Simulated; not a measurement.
## Molecules adsorbed on Si(100) with buckled dimers

Surface: Si(100) surface of dimers buckled in the p(2x2) pattern, one row of 4 dimers, 5 layers, bottom layer H-capped and fixed; cell 7.7 x 15.3 Å; about 6 Å thick over the host's atoms, 24 atoms held; the lower dihydride is canted and the layers over it are shifted sideways by a few tenths of an Å, alike in all states. Computed with PBE-D3(BJ) (plane waves to 420 eV, PAW). Energies are static, against the free molecule and the relaxed surface, one molecule a surface cell, each from one prepared geometry; negative means bound. All molecules are intact, in the state before any dissociation or cycloaddition: C2H4 sits with both carbons on one Si atom (a π complex), not in its more stable di-σ state with each carbon on its own Si atom. Cells are small and meshes coarse, so shifts of a tenth of an eV are possible. Spin was allowed only where an open shell was expected (on metallic slabs mostly not); no spin-orbit coupling or Hubbard U.

| molecule | D3 part (eV) | adsorption energy (eV) |
|---|---|---|
| CO2 | -0.23 | -0.27 |
| H2 | -0.07 | -0.10 |
| PH3 | -0.30 | -1.26 |
| NH3 | -0.17 | -1.50 |
| C2H4 | -0.31 | -0.83 |
| WF6 | -0.40 | -0.47 |
| SiH4 | -0.25 | ? |

**Question.** Fit the adsorption energy against its dispersion part for the complete rows, predict the missing entry, and say how much of the differences in binding between the molecules the dispersion term explains on this surface.

**Answer.** Means: D3 part -0.247, adsorption energy -0.738 eV; sum of products of deviations 0.0547, sum of squared deviations of the D3 part 0.0677; slope 0.81, intercept -0.54 eV, scatter 0.50 eV (root mean square). Prediction: 0.81 x (-0.25) + (-0.54) = -0.74 eV; computed: -0.43 eV, a miss of 0.31 eV. The scatter is nearly the spread of the energies (0.51 eV), so the dispersion part explains little of the differences here.
